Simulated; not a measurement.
# CdS: carrier doping

Consider CdS in the wurtzite structure (space group P6_3mc, No. 186; a = 4.1962 Å, c = 6.8295 Å).

Carriers are added at fixed cell with a uniform background; the Fermi–Dirac width is that of 300 K.

Computed with PBE (PAW; 420 eV plane waves; without spin-orbit coupling).

Notes on the quantities. Fermi level from band edge: Fermi level relative to the doped band's edge (positive inside the band; rounded to 0.05 eV). The k-mesh is 16×16×9, which samples the small electron pocket at Γ coarsely: the Fermi levels of the electron rows are uncertain by more than the rounding, and their uneven steps between 1.0 and 2.0×10^21 cm⁻³ are not physical.

```
case                      gap between the host's bands  Fermi level from band edge
------------------------  ----------------------------  --------------------------
undoped                                        1.11 eV                           –
electrons 1.0×10^21 cm⁻³                       1.08 eV                    +1.25 eV
electrons 1.5×10^21 cm⁻³                       1.06 eV                    +1.55 eV
electrons 2.0×10^21 cm⁻³                       1.05 eV                    +1.65 eV
electrons 1.0×10^22 cm⁻³                       0.85 eV                    +2.40 eV
holes 1.0×10^21 cm⁻³                               [?]                         [?]
holes 1.5×10^21 cm⁻³                           1.18 eV                    +0.20 eV
holes 2.0×10^21 cm⁻³                           1.20 eV                    +0.25 eV
holes 1.0×10^22 cm⁻³                           1.55 eV                    +0.55 eV
```

Task: Complete the table.

Result: 
- holes 1.0×10^21 cm⁻³, gap between the host's bands: 1.16 eV
- holes 1.0×10^21 cm⁻³, Fermi level from band edge: +0.15 eV

Carriers are added with a uniform compensating background; total energy and stress of such cells depend on the potential's zero and are not compared. Gaps are Kohn–Sham eigenvalue differences; semilocal functionals usually give less than the measured gap. Relaxations can't break the symmetry they start with, and stability was not tested.
